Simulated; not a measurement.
# Ba: response to strain

The reference is Ba in the bcc (W type) structure (space group Im-3m, No. 229; a = 5.024 Å; relaxed with 0.1 eV smearing). Axes: x, y, z lie along the cube axes.

Strains are applied to the cell and any free atomic positions relax.

Computed with PBE (plane waves to 420 eV, PAW, spin-orbit coupling left out).

Notes on the quantities. energy relative to the base: free energy F.

```tsv
case	energy relative to the base	shortest interatomic distance	pressure	space group
base	0 meV/atom	4.351 Å	0.0 GPa	Im-3m (No. 229)
isotropic strain −5.22 %	+46 meV/atom	4.124 Å	1.7 GPa	Im-3m (No. 229)
isotropic strain +0.99 %	+1.5 meV/atom	4.394 Å	-0.2 GPa	Im-3m (No. 229)
uniaxial strain ε_yy = −1.96 %	+0.9 meV/atom	4.323 Å	0.2 GPa	I4/mmm (No. 139)
tensor shear ε_xy = −0.71 %	+0.4 meV/atom	4.330 Å	0.0 GPa	Fmmm (No. 69)
tensor shear ε_xy = +0.97 %	+0.8 meV/atom	4.323 Å	0.0 GPa	Fmmm (No. 69)
```

No phonon test of stability was made. The base started in Cmcm and relaxed to Im-3m at this level.

The program is an electronic-structure code.
